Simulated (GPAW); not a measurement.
# Short convergence ladders for InCl (Cmcm, 4 atoms in the cell)

```
CELL_PARAMETERS angstrom
      2.17425    -6.13817     0.00000
      2.17425     6.13817     0.00000
      0.00000     0.00000     4.45587
ATOMIC_POSITIONS crystal
  In 0.39030 0.60970 0.75000
  In 0.60970 0.39030 0.25000
  Cl 0.84043 0.15957 0.25000
  Cl 0.15957 0.84043 0.75000
```

Base method: LDA (Perdew-Wang 92), GPAW PAW datasets LDA (gpaw-data 1.0.1) (plane waves; GPAW).

Base settings: mode = pw; ecut = 550 eV; xc = LDA; kpts = 3 3 3; mesh shift (steps) = 0 0 0; occupations.name = fixed-uniform; nbands = -6; convergence.density = 1e-05 e/electron; convergence.bands = -4; symmetry.symmorphic = false.

The count of work is k-points × plane waves × bands × iterations; it is no time. Core times come from one kind of shared machine, to one figure; runs under 30 s give none.

**The force threshold of a relaxation**

On InCl (Cm, 4 atoms in the cell): one atom moved by 0.15 angstrom.

In this ladder: occupations.name = fermi-dirac; occupations.width = 0 eV; optimizer = BFGS.

The mesh stays at the base's, so the ladder's end is converged at best in this setting alone.

Only quantities that move along the ladder and can be compared are tabulated.

| fmax | free energy less the last step's (meV/atom) | largest force left (eV/Å) | relaxation steps | core time / last (rough) |
|---|---|---|---|---|
| 0.2 eV/Å | 1.42 | 0.0914 | 2 | 0.3 |
| 0.1 eV/Å | 1.42 | 0.0914 | 2 | 0.2 |
| 0.05 eV/Å | 0.29 | 0.0356 | 6 | 0.6 |
| 0.03 eV/Å | 0.20 | 0.0204 | 7 | 0.5 |
| 0.02 eV/Å | 0.19 | 0.0197 | 8 | 0.6 |
| 0.01 eV/Å | 0.02 | 0.0090 | 13 | 0.6 |
| 0.005 eV/Å | 0.00 | 0.0048 | 22 | 1 |

Coarsest fmax that holds the largest force left within 0.01 eV/Å of the last step, with all finer ones: 0.01 eV/Å; the step before is off by 0.015 eV/Å.

Coarsest fmax that holds the free energy within 1 meV/atom of the last step, with all finer ones: 0.05 eV/Å; the step before is off by 1.4 meV/atom.

Two neighbours can agree and both be off: 0.2 eV/Å and 0.1 eV/Å differ by 0.00 meV/atom in the free energy, yet lie about 1.4 meV/atom from the last step.

**The size of the supercell around a displaced atom**

On InCl (Cmcm, 4 atoms in the cell), and larger cells.

In this ladder: occupations.name = fermi-dirac; occupations.width = 0.05 eV.

Steps: 1 x 1 x 1 supercell, one In atom moved by 0.02 angstrom along z; 2 x 1 x 1 supercell, one In atom moved by 0.02 angstrom along z; then the same in a 2 x 2 x 1 supercell. The meshes are 3 3 3, 2 3 3 and 2 2 3, so the sampling gets denser along each doubled axis, and the changes mix cell size with mesh. The short z axis, along which the atom moves, is never doubled, so its images along z stay as close as in the first step.

Only quantities that move along the ladder and can be compared are tabulated.

| atoms | largest change of a force by the displacement (eV/Å) | count of work / last | core time / last (rough) |
|---|---|---|---|
| 4 | 0.0068 | 0.12 | 0.1 |
| 8 | 0.0063 | 0.48 | 0.5 |
| 16 | 0.0051 | 1.0 | 1 |

Smallest size that holds the largest change of a force by the displacement within 0.001 eV/Å: not settled: the last two steps still differ by 0.0013 eV/Å, over half the tolerance, so the ladder does not show it.

On the base run: the starting cell comes from a database of computed structures (which also holds hypothetical and non-ambient phases and stackings), without a prior relaxation at this level. Its lattice was rescaled by up to half a per cent. In the base run, with a pressure of about -3 GPa the cell is away from its equilibrium volume at this level.

Left out of this page: 2 runs of the series failed or unconverged.
